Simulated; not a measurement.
The reference is Mg$_{2}$FeH$_{6}$ (space group Fm-3m, No. 225; a = 6.359 Å; non-magnetic).

The values are results of r2SCAN, no SOC, not measurements.

For the base:

The density is 2.85 g/cm³.

Perturbation: a hydrostatic pressure of 9 GPa.

Question: What happens to the density?

Answer: The density increases by 0.27 g/cm³, from 2.85 g/cm³ to 3.12 g/cm³.

Question: Predict the new mean gap deformation potential ΔEg/Δln V.

Answer: The mean gap deformation potential ΔEg/Δln V is -1.0 eV.

Load acts through the strain it causes; cell and atoms are relaxed under it. Stability against distortions was not tested. Competing high-pressure phases were not computed. Starting moments died away, wholly or in part, for the base; another magnetic solution may exist. The final runs are not spin-polarised.
